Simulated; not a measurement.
Response to strain in Ce

Take Ce in the fcc (Cu type) structure (space group Fm-3m, No. 225; a = 4.7508 Å; relaxed with 0.1 eV smearing) as the base. Axes: x, y, z lie along the cube axes.

Strains are applied to the cell and any free atomic positions relax; under biaxial strain the out-of-plane vector relaxes too.

Method: DFT with PBE, PAW potentials and a 420 eV plane-wave cutoff, without spin-orbit coupling, earlier PAW set.

Candidates:
(a) isotropic strain −0.61 %
(b) biaxial strain −0.62 %, plane normal [001], relaxed out of plane
(c) isotropic strain −4.66 %
(d) biaxial strain +2.05 %, plane normal [001], relaxed out of plane

Notes on the quantities. energy relative to the base: free energy F.

Problem. Order them by energy relative to the base, highest first.

Solution. (c) isotropic strain −4.66 % (+68 meV/atom), (d) biaxial strain +2.05 %, plane normal [001], relaxed out of plane (+4.5 meV/atom), (a) isotropic strain −0.61 % (+1.0 meV/atom), (b) biaxial strain −0.62 %, plane normal [001], relaxed out of plane (+0.4 meV/atom)

The 4f electrons are in the valence with no U and their state was not checked, so volumes and moments can be off. No phonon test of stability was made. Starting moments died away, wholly or in part, for the base; another magnetic solution may exist. All final runs are without spin polarisation.
